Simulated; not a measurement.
Na3Sb: response to strain

Start from Na3Sb (space group P6_3/mmc, No. 194).

```yaml
crystal:
  lattice:
    - [5.31225, 0.00000, 0.00000]
    - [-2.65612, 4.60054, 0.00000]
    - [0.00000, 0.00000, 9.45285]
  atoms:
    - { symbol: Sb, position: [0.33333, 0.66667, 0.25000] }
    - { symbol: Sb, position: [0.66667, 0.33333, 0.75000] }
    - { symbol: Na, position: [0.00000, 0.00000, 0.25000] }
    - { symbol: Na, position: [0.00000, 0.00000, 0.75000] }
    - { symbol: Na, position: [0.33333, 0.66667, 0.58243] }
    - { symbol: Na, position: [0.66667, 0.33333, 0.08243] }
    - { symbol: Na, position: [0.33333, 0.66667, 0.91757] }
    - { symbol: Na, position: [0.66667, 0.33333, 0.41757] }
```

Strains are applied to the cell and any free atomic positions relax.

Method: Kohn–Sham DFT with the PBEsol functional, run with PAW and 420 eV plane waves, spin-orbit coupling left out.

Notes on the quantities. pressure: mean of the normal stresses, compression positive; energy relative to the base: free energy F.

```tsv
change	shortest interatomic distance	band gap	pressure	energy relative to the base
base	3.067 Å	0.43 eV	0.00 GPa	0 meV/atom
isotropic strain +0.75 %	3.090 Å	0.38 eV	-0.43 GPa	+0.9 meV/atom
isotropic strain +1.50 %	3.113 Å	0.32 eV	-0.83 GPa	+3.5 meV/atom
isotropic strain +2.25 %	3.136 Å	[?]	[?]	[?]
isotropic strain +3.00 %	3.159 Å	0.23 eV	-1.50 GPa	+13 meV/atom
```

Question: Some entries are withheld; estimate them.

Answer: 
- isotropic strain +2.25 %, band gap: 0.28 eV
- isotropic strain +2.25 %, pressure: -1.18 GPa
- isotropic strain +2.25 %, energy relative to the base: +7.8 meV/atom

With Sb present, leaving out spin-orbit coupling can change the band edges. No phonon test of stability was made. A zero or small gap of Na3Sb under isotropic strain +2.25 % and Na3Sb under isotropic strain +3.00 % can be the functional's error rather than a property of the material.
